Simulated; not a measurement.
A geometry from early in the relaxation of the (0001) surface of wurtzite CdSe, Cd-terminated, CH3 on every top atom (bottom of the slab: 2 H on 4 bottom sites).

Host crystal: wurtzite CdSe, with a band gap (PBE, scalar-relativistic without spin-orbit coupling).

```xyz
50
Lattice="8.7657 0.0000 0.0000 -4.3828 7.5913 0.0000 0.0000 0.0000 32.0000" Properties=species:S:1:pos:R:3 pbc="T T T"
Se     2.1914     1.2652     9.6896
Se     6.5743     1.2652     9.6896
Se     0.0000     5.0609     9.6896
Se     4.3828     5.0609     9.6896
Cd     0.0000     2.5304    10.5785
Cd     4.3828     2.5304    10.5785
Cd    -2.1914     6.3261    10.5785
Cd     2.1914     6.3261    10.5785
Se     0.0000     2.5304    13.2669
Se     4.3828     2.5304    13.2669
Se    -2.1914     6.3261    13.2669
Se     2.1914     6.3261    13.2669
Cd     2.1914     1.2652    14.1558
Cd     6.5743     1.2652    14.1558
Cd     0.0000     5.0609    14.1558
Cd     4.3828     5.0609    14.1558
Se     2.1914     1.2652    16.8442
Se     6.5743     1.2652    16.8442
Se     0.0000     5.0609    16.8442
Se     4.3828     5.0609    16.8442
Cd     0.0000     2.5304    17.7331
Cd     4.3828     2.5304    17.7331
Cd    -2.1914     6.3261    17.7331
Cd     2.1914     6.3261    17.7331
Se     0.0000     2.5304    20.4215
Se     4.3828     2.5304    20.4215
Se    -2.1914     6.3261    20.4215
Se     2.1914     6.3261    20.4215
Cd     2.1914     1.2652    21.3104
Cd     6.5743     1.2652    21.3104
Cd     0.0000     5.0609    21.3104
Cd     4.3828     5.0609    21.3104
H      2.1914     1.2652     8.1196
H      4.3828     5.0609     8.1196
C      2.1914     1.2652    23.5104
H      3.2214     1.2652    23.8804
H      1.6764     2.1572    23.8804
H      1.6764     0.3732    23.8804
C      6.5743     1.2652    23.5104
H      7.6043     1.2652    23.8804
H      6.0592     2.1572    23.8804
H      6.0593     0.3732    23.8804
C      0.0000     5.0609    23.5104
H      1.0300     5.0609    23.8804
H     -0.5150     5.9529    23.8804
H     -0.5150     4.1688    23.8804
C      4.3828     5.0609    23.5104
H      5.4128     5.0609    23.8804
H      3.8678     5.9529    23.8804
H      3.8678     4.1688    23.8804
```

Set-up: 50 atoms, 15.8 Å thick at the start with caps and adatoms; mesh 3x3x1; 0.025 eV smearing; dipole correction on; one frame; no symmetry held; no spin (no spin-polarised run to compare, though such a face may carry moments), no spin-orbit, no U.

### Question
Which of the free atoms feel forces over three tenths of the largest with PBE, and what are they? Held atoms (counted from 1): 9, 10, 11, 12, 13, 14, 15, 16.

### Answer


| atom | Fx (eV/Å) | Fy | Fz |
|---|---|---|---|
| H33 | 0.01 | -0.01 | 1.47 |
| H34 | 0.01 | -0.01 | 1.47 |
| Se1 | -0.03 | 0.02 | -1.37 |
| Se4 | -0.03 | 0.02 | -1.37 |
| Cd6 | 0.89 | -0.51 | 0.08 |
| Cd7 | 0.89 | -0.51 | 0.08 |
| Cd5 | -0.86 | 0.50 | -0.07 |
| Cd8 | -0.86 | 0.50 | -0.07 |
| C35 | 0.00 | 0.00 | 0.62 |
| C39 | 0.00 | 0.00 | 0.62 |
| C43 | 0.00 | 0.00 | 0.62 |
| C47 | 0.00 | 0.00 | 0.62 |
